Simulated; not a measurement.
**Several settings converged on a (110) slab of BAs (cut from a parent of space group no. 216; 12 atoms in the cell)**

```xyz
12
Lattice="4.7657 0.0000 0.0000 0.0000 3.3698 0.0000 0.0000 0.0000 22.4246" Properties=species:S:1:pos:R:3 pbc="T T T"
As     1.1914     2.5274     7.0000
As     3.5742     0.8425     8.6849
As     1.1914     2.5274    10.3699
As     3.5742     0.8425    12.0548
As     1.1914     2.5274    13.7397
As     3.5742     0.8425    15.4246
B      0.0000     2.5274     8.6849
B      2.3828     0.8425     7.0000
B      0.0000     2.5274    12.0548
B      2.3828     0.8425    10.3699
B      0.0000     2.5274    15.4246
B      2.3828     0.8425    13.7397
```

Base method: PBE, PAW files (plane waves).

Base settings: basis.ecutwfc = 30.9 Ry; kpoints.mp_grid.grid = 3 5 1; hamiltonian.xc = pbe; hamiltonian.pseudopotentials = {kind: paw} (the program's default PAW files); scf.occupations.method = fermi_dirac; scf.occupations.width = 0.0015 Ry.

The count of work is k-points × plane waves × bands × iterations; it is no time. Core times come from one kind of shared machine, to one figure; runs under 30 s give none.

**The vacuum**

The mesh stays at the base's, so the ladder's end is converged at best in this setting alone.

Only quantities that move along the ladder and can be compared are tabulated.

```csv
vacuum between outermost atoms (Å),free energy less the last step's (meV/atom),largest difference of a force vector from the last step's (eV/Å),count of work / last
3.0,-68.02,1.665,0.27
4.0,-3.45,0.255,0.32
5.0,-0.35,0.050,0.35
6.0,-0.28,0.014,0.37
7.0,-0.12,0.004,0.40
8.0,-0.04,0.001,0.43
10.0,0.00,0.000,0.48
12.0,0.00,0.000,0.53
14.0,0.00,0.000,0.58
17.0,0.00,0.000,0.66
20.0,0.00,0.000,0.74
25.0,0.01,0.000,0.87
30.0,0.00,0.000,1.0
```

Smallest vacuum between outermost atoms (Å) that holds the free energy within 0.5 meV/atom of the last step, with all finer ones: 5.0, at 0.35 of the last step's count of work; the step before is off by 3.4 meV/atom.

Smallest vacuum between outermost atoms (Å) that holds the forces within 0.01 eV/Å of the last step, with all finer ones: 7.0, at 0.40 of the last step's count of work; the step before is off by 0.014 eV/Å.

**The plane-wave cutoff**

The mesh stays at the base's, so the ladder's end is converged at best in this setting alone.

Only quantities that move along the ladder and can be compared are tabulated.

```csv
basis.ecutwfc,free energy less the last step's (meV/atom),largest difference of a force vector from the last step's (eV/Å),count of work / last
15.4 Ry,2043.76,0.402,0.12
18.4 Ry,413.76,0.055,0.16
21.7 Ry,66.09,0.008,0.21
26.1 Ry,7.38,0.006,0.27
30.9 Ry,0.80,0.000,0.35
37.1 Ry,0.17,0.000,0.47
46.3 Ry,0.06,0.000,0.65
61.7 Ry,0.00,0.000,1.0
```

Coarsest basis.ecutwfc that holds the forces within 0.01 eV/Å of the last step, with all finer ones: 21.7 Ry, at 0.21 of the last step's count of work; the step before is off by 0.055 eV/Å.

Coarsest basis.ecutwfc that holds the free energy within 0.5 meV/atom of the last step, with all finer ones: 37.1 Ry; the step before is off by 0.80 meV/atom.

**The depth of the slab**

On a (110) slab of BAs (cut from a parent of space group no. 216; 4 atoms in the cell), and deeper slabs.

Surface energy = (E_slab − N e_bulk)/2A, with e_bulk from the bulk crystal on its finest mesh (364 k-points); errors per atom of slab and bulk, whose meshes differ, grow with N. The bulk cell stands at 3.8 GPa at this level, so the slab is strained in the plane.

The mesh stays at the base's, so the ladder's end is converged at best in this setting alone.

Only quantities that move along the ladder and can be compared are tabulated.

```tsv
atoms	unrelaxed surface energy (J/m²)	count of work / last	core time / last (rough)
4	1.736	0.027	–
8	2.247	0.083	–
12	2.320	0.16	–
16	2.339	0.25	–
20	2.351	0.35	0.4
24	2.362	0.47	0.4
28	2.373	0.66	0.8
36	2.397	1.0	1
```

State of the unrelaxed surface energy at the end of the ladder: still drifting one way, by 0.035 J/m² over the last two steps, so the last step is no safe reference.

On the base run: the starting cell has typed, rounded lattice constants, without a prior relaxation at this level. The slab is cut from that crystal, and its faces are unrelaxed. Its lattice was rescaled by up to half a per cent. Spin polarisation is off, though cut faces can carry moments; the slab shows no gap. In the base run, forces exceed 1 eV/Å. Without a gap this mesh is coarse (it stands for a supercell whose shortest in-plane vector is 14 Å).

Keys are those of the program.
